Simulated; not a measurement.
Start from MgO in the rock salt structure (space group Fm-3m, No. 225; a = 4.254 Å). Axes: x, y, z lie along the cube axes.

Level of theory: PBE (PAW, spin-orbit coupling left out).

Before the change:

```
Item                                Result
---------------------  -------------------
Band gap                           4.46 eV
Valence-band top at Γ  0.00, 0.00, 0.00 eV
Electron mass               0.34 mₑ (at Γ)
```

Now apply this change: the cell is stretched by 3.00 % along z with no lateral relaxation, atoms relaxed at fixed cell.

Problem. Predict the new band gap, stress, valence-band top at Γ, energy relative to the base and electron mass.

Solution. The band gap shrinks by 0.31 eV, from 4.46 eV to 4.15 eV; the stress (xx, yy, zz, yz, xz, xy; compression positive) amounts to (-2.53, -2.53, -6.64, 0.00, 0.00, 0.00) GPa; the valence-band top at Γ (three highest levels, from the VBM) changes from 0.00, 0.00, 0.00 eV to 0.00, -0.06, -0.06 eV; the energy goes up by 6.4 meV/atom; the electron mass goes from 0.34 mₑ (at Γ) to 0.31 mₑ along z, 0.33 mₑ across (at Γ).

The cells carry an imposed strain or load. Effective masses come from finite differences of ±0.01 Å⁻¹. No phonon test of stability was made.
